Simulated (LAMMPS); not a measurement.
An MD run on Cu (fcc), solid and liquid side by side in a cell of 960 atoms at 2 GPa.

Computed with classical MD, pair style meam, file AlSiMgCuFe.meam (LAMMPS).

Starting crystal:

```
Cu
1.0
    3.61000     0.00000     0.00000
    0.00000     3.61000     0.00000
    0.00000     0.00000     3.61000
Cu
4
Direct
  0.00000   0.00000   0.00000
  0.00000   0.50000   0.50000
  0.50000   0.00000   0.50000
  0.50000   0.50000   0.00000
```

Task: Predict the volume of the liquid at the potential's own melting point at this pressure, the volume of the solid at the melting point, the limit of superheating of the perfect crystal.

Result: volume of the liquid at the melting point: 13.04 Å³/atom; volume of the solid at the melting point: 12.43 Å³/atom; limit of superheating of the perfect crystal: 1700 K.

Caution: the error of the potential's melting point is set to 1 % at least, a picked allowance for cell size and run length.
